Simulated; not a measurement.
We look at the reaction energy. Reaction: FeS (P4/nmm) + H2S (gas) → FeS2 (Pa-3) + H2 (gas). A negative value means that the right-hand side lies lower.

FeS2 (Pa-3), 12 atoms in the cell; spin state with PBE: no moments. Conventional cell: a = b = c = 5.3468 Å, α = β = γ = 90.00°.

FeS (P4/nmm), 4 atoms in the cell; metallic (partly filled levels) with PBE; spin state with PBE: no moments. Conventional cell: a = b = 3.5656 Å, c = 4.8654 Å, α = β = γ = 90.00°.

The program with PAW potentials; structures come from PBE+D3(BJ) relaxations, nuclei static, no net charge. The program runs with its default PAW set. Other levels take these structures. The lattices are those relaxed with PBE+D3(BJ), so at other levels the solids can be strained, which adds to the spread. A dispersion term (D3(BJ), or D4 for r2SCAN) was computed beside these levels and is taken off wherever the name lacks it. The PAW files were made for PBE and serve at the other functionals too. Space groups of crystals are read within 0.01 Å. The d electrons get no Hubbard U.

Levels: PBE, PBE+D3(BJ), LDA, PBEsol, RPBE.

Question: Is the change downhill or uphill at each level?

Answer: downhill: PBE (-0.27), PBE+D3(BJ) (-0.88), LDA (-0.91), PBEsol (-0.69); uphill: RPBE (0.07) (values in eV; within 0.05 eV of zero counts as too close to call). The levels shown span 0.98 eV, from LDA (-0.91) to RPBE (0.07). They disagree on the sign.
